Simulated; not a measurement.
Consider ZrS₂ in the fluorite structure (space group Fm-3m, No. 225; a hypothetical phase, not in the database extracts checked).

```
ZrS2
1.0
    0.00000     3.12814     3.12814
    3.12814     0.00000     3.12814
    3.12814     3.12814     0.00000
Zr S
1 2
Direct
  0.00000   0.00000   0.00000
  0.25000   0.25000   0.25000
  0.75000   0.75000   0.75000
```

Cartesian axes are those of the cell as printed.

Method: r2SCAN (plane waves to 500 eV, PAW, without spin-orbit coupling).

Strains are applied to the cell and any free atomic positions relax; under biaxial strain the out-of-plane vector relaxes too.

One change was made to it. Results:

```json
[
 {"quantity": "energy relative to the base (free energy F)", "base": "0 meV/atom", "after": "+22 meV/atom"},
 {"quantity": "volume per atom", "base": "20.41 Å³", "after": "21.26 Å³"},
 {"quantity": "pressure (mean of the normal stresses, compression positive)", "base": "0.0 GPa", "after": "-4.2 GPa"},
 {"quantity": "band gap", "base": "0.13 eV", "after": "zero"}
]
```

Problem. Which of these changes matches the shifts?
A) biaxial strain −0.59 %, plane normal [001], relaxed out of plane
B) biaxial strain +2.58 %, plane normal [001], relaxed out of plane

Solution. B, biaxial strain +2.58 %, plane normal [001], relaxed out of plane. For comparison, the energy relative to the base in the other runs: biaxial strain +2.75 %, plane normal [001], relaxed out of plane gives +24 meV/atom; biaxial strain −0.59 %, plane normal [001], relaxed out of plane gives +1.2 meV/atom.

A case with no gap was solved on a k-mesh chosen for an insulator, which is coarse for it. No phonon test of stability was made. The final runs are not spin-polarised. Gaps under 0.05 eV, about the width of the smearing, are given as zero. A zero or small gap of ZrS2 can be the functional's error rather than a property of the material.

The program is a first-principles code.
